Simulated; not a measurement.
# MoTe2 (1×1) on TaSe2 (1×1), started at parallel, no shift (TaSe2 trigonal-prismatic (1H); MoTe2 trigonal-prismatic (1H); facing Te atop Se, which symmetry holds and which is mostly a maximum against sliding; layers strained to one cell)

All values below come from PBE+D3(BJ) (plane waves to 420 eV, PAW). No spin–orbit coupling; the runs are not spin-polarised; with elements this heavy it can move edges by tenths of an eV. Its k-point mesh 15×15×1, Fermi–Dirac width 0.05 eV. A dipole correction is on.

- gap between facing atomic planes: 3.70 Å
- step of the vacuum level across the stack (top less bottom): -0.75 eV
- in-plane strain of MoTe2 against the same sheet relaxed alone: -1.9 %
- interaction energy of the frozen layers: -25.3 meV/Å²
- interaction energy without the D3 term at this geometry: +3.5 meV/Å²
- work functions of the lower and upper faces: 5.40 and 4.66 eV
- electron and hole barriers of MoTe2, by shifting the isolated sheet's edges rigidly with the potential inside it: 1.04 and 0.09 eV
- work function of the free TaSe2 face: 5.34 eV
- electron barrier by the Schottky–Mott rule, from the layers frozen as in the stack: 1.73 eV

```xyz
6
Lattice="3.4374 0.0000 0.0000 -1.7187 2.9769 0.0000 0.0000 0.0000 28.0800" Properties=species:S:1:pos:R:3 pbc="T T T"
Se     1.7187     0.9923     8.6861
Ta     0.0000     1.9846    10.3711
Se     1.7187     0.9923    12.0435
Te     1.7187     0.9923    15.7398
Mo     0.0000     1.9846    17.5832
Te     1.7187     0.9923    19.4263
```
